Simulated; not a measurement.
A 47-atom cell of Ru vacancy + Mo on the Ru site in hcp Ru, charge 0, off equilibrium (a step of a relaxation). These are PBE, PAW (plane waves to 420 eV) values and carry that method's errors. 4×4×4 shifted k-points, no spin polarisation. The relaxation began from host sites. No random moves were made, so the site's symmetry is held.

```
47
Lattice="8.164 0.000 0.000 0.000 9.427 0.000 0.000 0.000 8.586" Properties=species:S:1:pos:R:3 pbc="T T T"
Mo     0.000     3.143     3.220
Ru     1.361     0.786     3.220
Ru     1.361     3.928     1.073
Ru     0.000     1.571     5.366
Ru     0.000     3.143     7.513
Ru     1.361     0.786     7.513
Ru     1.361     3.928     5.366
Ru     0.000     6.284     1.073
Ru     0.000     7.856     3.220
Ru     1.361     5.500     3.220
Ru     1.361     8.641     1.073
Ru     0.000     6.284     5.366
Ru     0.000     7.856     7.513
Ru     1.361     5.500     7.513
Ru     1.361     8.641     5.366
Ru     2.721     1.571     1.073
Ru     2.721     3.143     3.220
Ru     4.082     0.786     3.220
Ru     4.082     3.928     1.073
Ru     2.721     1.571     5.366
Ru     2.721     3.143     7.513
Ru     4.082     0.786     7.513
Ru     4.082     3.928     5.366
Ru     2.721     6.284     1.073
Ru     2.721     7.856     3.220
Ru     4.082     5.500     3.220
Ru     4.082     8.641     1.073
Ru     2.721     6.284     5.366
Ru     2.721     7.856     7.513
Ru     4.082     5.500     7.513
Ru     4.082     8.641     5.366
Ru     5.443     1.571     1.073
Ru     5.443     3.143     3.220
Ru     6.803     0.786     3.220
Ru     6.803     3.928     1.073
Ru     5.443     1.571     5.366
Ru     5.443     3.143     7.513
Ru     6.803     0.786     7.513
Ru     6.803     3.928     5.366
Ru     5.443     6.284     1.073
Ru     5.443     7.856     3.220
Ru     6.803     5.500     3.220
Ru     6.803     8.641     1.073
Ru     5.443     6.284     5.366
Ru     5.443     7.856     7.513
Ru     6.803     5.500     7.513
Ru     6.803     8.641     5.366
```

### Question
Which atoms (counted from 1) feel the largest forces, and how much energy is released by the end of this relaxation?

### Answer

```csv
atom,Fx,Fy,Fz,size (eV/Å)
Mo1,0.00,-0.53,-0.30,0.61
Ru5,0.00,-0.48,-0.09,0.49
Ru6,-0.37,0.29,0.06,0.47
Ru38,0.37,0.29,0.06,0.47
Ru34,0.33,0.18,0.04,0.38
Ru2,-0.33,0.18,0.04,0.38
```
Relaxation lowers the energy by 0.10 eV.
